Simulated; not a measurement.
A stack in vacuum: 2 layers of PtS2, started at antiparallel, shifted by (1/3,2/3) (PtS2 octahedral (1T); facing atoms over hollows or bridges).

Methods: PBE+D3(BJ) (plane waves to 420 eV, PAW); PBE (plane waves to 420 eV, PAW); r2SCAN (plane waves to 500 eV, PAW); HSE06 (plane waves to 420 eV, PAW). Geometries and values that name no level are of the first. No value includes spin–orbit coupling; PBE gaps are too small against experiment. Its k-point mesh 9×9×1, Fermi–Dirac width 0.01 eV. HSE06 ran on meshes of its own (9×9×1); its edges and gaps are taken over the mesh and over extra points off it, mostly where PBE has its edges. A dipole correction is on.

Q: Predict its spacing, binding and gap.

A: 
```
Property                                                                                                                                   Result
--------------------------------------------------------------------------------------------------  ---------------------------------------------
gap between facing atomic planes                                                                                                           2.67 Å
step of the vacuum level across the stack (top less bottom)                                                                              -0.12 eV
interaction energy of the frozen layers                                                                                              -29.5 meV/Å²
interaction energy without the D3 term at this geometry                                                                               +7.0 meV/Å²
interaction energy at r2SCAN, without a dispersion term, at this geometry                                                             -0.6 meV/Å²
r2SCAN gap over the mesh and listed points off it                                                                                         1.29 eV
spacing and interaction energy when relaxed at plain PBE (a flat surface, so the spacing is loose)                          4.0 Å and -0.7 meV/Å²
PBE gap over the mesh and listed points off it                                                      1.11 eV, indirect (lowest direct gap 1.40 eV)
valence and conduction edges under the vacuum level of the lower face                                                            5.82 and 4.71 eV
HSE06 gap at the same geometry                                                                                                            1.81 eV
```
